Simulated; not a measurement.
Start from KCl in the rock salt structure (space group Fm-3m, No. 225).

```xyz
2
Lattice="0.0000 3.1907 3.1907 3.1907 0.0000 3.1907 3.1907 3.1907 0.0000" Properties=species:S:1:pos:R:3 pbc="T T T"
K      0.0000     0.0000     0.0000
Cl     3.1907     3.1907     3.1907
```

Cartesian axes are those of the cell as printed.

All numbers come from DFT with PBE, PAW potentials and a 420 eV plane-wave cutoff, scalar-relativistic without spin-orbit coupling.

Strains are applied to the cell and any free atomic positions relax; under biaxial strain the out-of-plane vector relaxes too.

One change was made to it. Results:

The band gap grows by 0.04 eV (5.05 eV → 5.09 eV); the shortest interatomic distance falls by 0.023 Å to 3.168 Å; the valence-band top at Γ (three highest levels, from the VBM) goes from 0.00, 0.00, 0.00 eV to 0.00, 0.00, -0.08 eV.

**Question.** Which change produced these results?
A. biaxial strain +0.83 %, plane normal [111], relaxed out of plane
B. biaxial strain +0.42 %, plane normal [111], relaxed out of plane
C. biaxial strain −0.83 %, plane normal [111], relaxed out of plane
D. biaxial strain −2.08 %, plane normal [111], relaxed out of plane
E. biaxial strain +1.25 %, plane normal [111], relaxed out of plane

**Answer.** D, biaxial strain −2.08 %, plane normal [111], relaxed out of plane. For comparison, the valence-band top at Γ in the other runs: biaxial strain −0.83 %, plane normal [111], relaxed out of plane gives 0.00, 0.00, -0.03 eV; biaxial strain +0.83 %, plane normal [111], relaxed out of plane gives 0.00, -0.03, -0.03 eV; biaxial strain +0.42 %, plane normal [111], relaxed out of plane gives 0.00, -0.01, -0.01 eV; biaxial strain +1.25 %, plane normal [111], relaxed out of plane gives 0.00, -0.04, -0.04 eV.

No phonon test of stability was made.
